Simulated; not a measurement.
# NaI: response to strain

Base system: NaI in the rock salt structure (space group Fm-3m, No. 225).

```yaml
crystal:
  lattice:
    - [0.00000, 3.26405, 3.26405]
    - [3.26405, 0.00000, 3.26405]
    - [3.26405, 3.26405, 0.00000]
  atoms:
    - { symbol: Na, position: [0.00000, 0.00000, 0.00000] }
    - { symbol: I, position: [0.50000, 0.50000, 0.50000] }
```

Strains are applied to the cell and any free atomic positions relax.

Method: PBE, PAW, cutoff 420 eV, scalar-relativistic without spin-orbit coupling.

Notes on the quantities. energy relative to the base: free energy F.

```
case                      band gap   pressure  energy relative to the base
------------------------  --------  ---------  ---------------------------
base                       3.58 eV   0.01 GPa                   0 meV/atom
isotropic strain −3.00 %   3.83 eV   1.73 GPa                 +15 meV/atom
isotropic strain −1.50 %   3.70 eV   0.77 GPa                +3.6 meV/atom
isotropic strain −1.00 %   3.66 eV   0.50 GPa                +1.6 meV/atom
isotropic strain −0.50 %   3.62 eV   0.24 GPa                +0.4 meV/atom
isotropic strain +0.50 %   3.54 eV  -0.21 GPa                +0.3 meV/atom
isotropic strain +1.00 %   3.50 eV  -0.42 GPa                +1.4 meV/atom
isotropic strain +1.50 %   3.47 eV  -0.60 GPa                +3.1 meV/atom
isotropic strain +2.00 %   3.43 eV  -0.78 GPa                +5.4 meV/atom
isotropic strain +3.00 %   3.37 eV  -1.09 GPa                 +12 meV/atom
```

Spin-orbit coupling, missing from the scalar runs, can matter with I. Gaps are read on the SCF mesh and a high-symmetry path. Whether these cells are dynamically stable was not tested.
